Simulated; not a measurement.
CdTe in the wurtzite structure (space group P6_3mc, No. 186; a cell from a computed database, its experimental status unchecked)

CdTe has the hexagonal space group P6₃mc (No. 186), the wurtzite structure, Pearson symbol hP4. Conventional cell: a = b = 4.6749 Å, c = 7.6661 Å, α = β = 90.00°, γ = 120.00°. Cd on 2b sees 4 Te at 2.865–2.871 Å (tetrahedral). Te on 2b is coordinated by 4 Cd at 2.865–2.871 Å (tetrahedral). (Neighbours: up to the widest gap in distance over summed covalent radii, below 1.35, at either atom; cation-cation and far metal-metal contacts left out.)

Method: PBE, no spin-orbit coupling, earlier PAW set. k-mesh 8×8×5 (Γ-centred); smearing 0.05 eV (Fermi–Dirac).

```yaml
volume_per_atom: 36.27 Å³
density: 5.49 g/cm³
band_gap: 0.61 eV, direct at Γ
electron_mass: 0.054 mₑ along c, 0.058 mₑ across
total_energy: -7617.750 eV/atom (σ→0; compares only within this code and set-up)
```

With Te present, leaving out spin-orbit coupling can change the band edges. Masses are band curvatures over ±0.01 Å⁻¹ around the edge. No phonon test of stability was made. This is not the structure that CdTe has at room temperature and ambient pressure.
